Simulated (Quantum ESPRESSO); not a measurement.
Checking a run of Quantum ESPRESSO on Mg2B2AsIr5 (P4/mbm, 20 atoms in the cell). The aim is a self-consistent single point with DFT, PBEsol, plane waves, GBRV 1.5 ultrasoft (PBESOL) pseudopotentials.

Cell that was meant: a = 9.4884 Å, b = 9.4884 Å, c = 2.9891 Å, α = 90.00°, β = 90.00°, γ = 90.00°.

Part of the input:

```fortran
  celldm(3) = 0.3150273757
  nat = 20
  ntyp = 4
  ecutwfc = 20
  ecutrho = 160
  occupations = 'smearing'
  smearing = 'fd'
  degauss = 0.0073499
```

Log, with long lists cut:

```
     G-vector sticks info
     --------------------
     sticks:   dense  smooth     PW     G-vecs:    dense   smooth      PW
   [... lines left out ...]
        k(   10) = (  -0.5000000  -0.5000000   0.4534753), wk =   0.1428571
        k(   11) = (  -0.5000000  -0.5000000   0.9069507), wk =   0.1428571
        k(   12) = (  -0.5000000  -0.5000000   1.3604260), wk =   0.1428571

     Dense  grid:    62155 G-vectors     FFT dimensions: (  80,  80,  24)

     Smooth grid:    21853 G-vectors     FFT dimensions: (  54,  54,  18)

     Initial potential from superposition of free atoms

     starting charge     205.7972, renormalised to     212.0000

     negative rho (up, down):  3.670E+00 0.000E+00
     Self-consistent Calculation

     iteration #  1     ecut=    20.00 Ry     beta= 0.70

     negative rho (up, down):  2.940E+00 0.000E+00

     total energy              =   -2410.43684584 Ry
     estimated scf accuracy    <      19.18979225 Ry

     iteration #  2     ecut=    20.00 Ry     beta= 0.70

     negative rho (up, down):  3.296E+00 0.000E+00

     total energy              =   -2414.65404181 Ry
     estimated scf accuracy    <      30.76210307 Ry

     iteration #  3     ecut=    20.00 Ry     beta= 0.70

     negative rho (up, down):  3.290E+00 0.000E+00

     total energy              =   -2419.53059021 Ry
     estimated scf accuracy    <       1.82397773 Ry

   [... 9 blocks of this kind left out ...]

     iteration # 13     ecut=    20.00 Ry     beta= 0.70

     negative rho (up, down):  3.248E+00 0.000E+00

     total energy              =   -2419.99154327 Ry
     estimated scf accuracy    <          3.2E-10 Ry

     iteration # 14     ecut=    20.00 Ry     beta= 0.70

     negative rho (up, down):  3.248E+00 0.000E+00
     End of self-consistent calculation

     the Fermi energy is    17.2025 ev

!    total energy              =   -2419.99154326 Ry
     estimated scf accuracy    <          8.4E-12 Ry
     smearing contrib. (-TS)   =      -0.01492634 Ry
     internal energy E=F+TS    =   -2419.97661693 Ry

     convergence has been achieved in  14 iterations

     negative rho (up, down):  3.248E+00 0.000E+00

     Forces acting on atoms (cartesian axes, Ry/au):

     atom    1 type  1   force =    -0.00103977   -0.00103977    0.00000000
     atom    2 type  1   force =     0.00103977    0.00103977    0.00000000
     atom    3 type  1   force =     0.00103977   -0.00103977   -0.00000000
     atom    4 type  1   force =    -0.00103977    0.00103977   -0.00000000
   [... lines left out ...]
     Total force =     0.020201     Total SCF correction =     0.000007
   [... lines left out ...]

     negative rho (up, down):  3.248E+00 0.000E+00
          total   stress  (Ry/bohr**3)                   (kbar)     P=    -1431.96
  -0.00969898   0.00000000   0.00000000        -1426.77        0.00        0.00
   0.00000000  -0.00969898   0.00000000            0.00    -1426.77        0.00
   0.00000000   0.00000000  -0.00980488            0.00        0.00    -1442.35

   JOB DONE.
```

Task: Is this run sound? If not, what is wrong?

Result: The run is not sound. The fault is the plane-wave cutoff: ecutwfc = 20 Ry is too low. Here 20 Ha (40 Ry) was meant and the number was typed without conversion, though the input alone can't tell this from a cutoff simply chosen too low. A bare number is read in the key's own unit, and eV, Ry (13.6 eV) and Ha (27.2 eV) lie far apart, so the setting ends up far from the one that was meant. To fix it, convert the value to the unit that the key expects. The run converged in 14 iterations without an error; against the sound input the free energy goes up by 2.10 eV/atom, the pressure goes from -8.35 to -143.2 GPa and the largest force goes from 0.131 to 0.177 eV/Å.

The sound input it was made from differs as follows (other fixes are possible):
```diff
-  ecutwfc = 20
-  ecutrho = 160
+  ecutwfc = 40
+  ecutrho = 320
```

With that input, the run converged in 13 iterations: free energy E − TS -32967.6806 eV; Fermi level (on the code's own zero) 17.16 eV; pressure -8.35 GPa; largest force (vector length) 0.131 eV/Å (DFT, PBEsol, plane waves, GBRV 1.5 ultrasoft (PBESOL) pseudopotentials).

On the sound input: the starting cell comes from a database of computed structures (which also holds hypothetical and non-ambient phases and stackings), without a prior relaxation at this level. Spin polarisation is off. With a pressure of about -8 GPa the cell is away from its equilibrium volume at this level. Without a gap this mesh is coarse (it stands for a supercell whose shortest vector is 19 Å).
